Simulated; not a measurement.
Start from BaZrO₃ in the cubic perovskite structure (space group Pm-3m, No. 221; a = 4.227 Å). Axes: x, y, z lie along the cube axes.

Level of theory: Kohn–Sham DFT with the PBE functional, run with PAW and 420 eV plane waves, scalar-relativistic without spin-orbit coupling.

The change: the cell is compressed by 2.08 % along z with no lateral relaxation; the atoms relax in the strained cell.

Task: Predict the stress tensor and what it implies for the stiffness.

Result: Stress of the strained cell less that of the base (GPa, compression positive):
```
   1.73    0.00    0.00
   0.00    1.73    0.00
   0.00    0.00    6.77
```

Then −Δσ_ii/ε with ε = -0.0208 gives secant stiffness values (nonlinear terms included at this strain): C33 ≈ 326 GPa, C13 ≈ 83 GPa and C23 ≈ 83 GPa.

As a check, the harmonic strain energy −½ V₀ Δσ:ε is 6.6 meV/atom; the computed energy rise is 6.4 meV/atom.

Stability against distortions was not tested.
